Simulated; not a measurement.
# Ce, response to strain

The reference is Ce in the fcc (Cu type) structure (space group Fm-3m, No. 225; relaxed with 0.1 eV smearing).

```xyz
1
Lattice="0.0000 2.3754 2.3754 2.3754 0.0000 2.3754 2.3754 2.3754 0.0000" Properties=species:S:1:pos:R:3 pbc="T T T"
Ce     0.0000     0.0000     0.0000
```

Cartesian axes are those of the cell as printed.

Strains are applied to the cell and any free atomic positions relax.

Level of theory: PBE (plane waves to 420 eV, PAW, no spin-orbit coupling), earlier PAW set.

Candidates:
(a) uniaxial strain ε_yy = +1.17 %
(b) isotropic strain −1.95 %
(c) tensor shear ε_yz = +3.89 %
(d) isotropic strain −4.66 %

Notes on the quantities. energy relative to the base: free energy F.

Problem. Order them by energy relative to the base, lowest first.

Solution. (a) uniaxial strain ε_yy = +1.17 % (+0.6 meV/atom), (b) isotropic strain −1.95 % (+11 meV/atom), (c) tensor shear ε_yz = +3.89 % (+24 meV/atom), (d) isotropic strain −4.66 % (+68 meV/atom)

Open 4f shells without U are poorly described, and the f state was not checked. Whether these cells are dynamically stable was not tested. Seeded moments were not kept for the base. All final runs are without spin polarisation.

The program is a code for electronic structure.
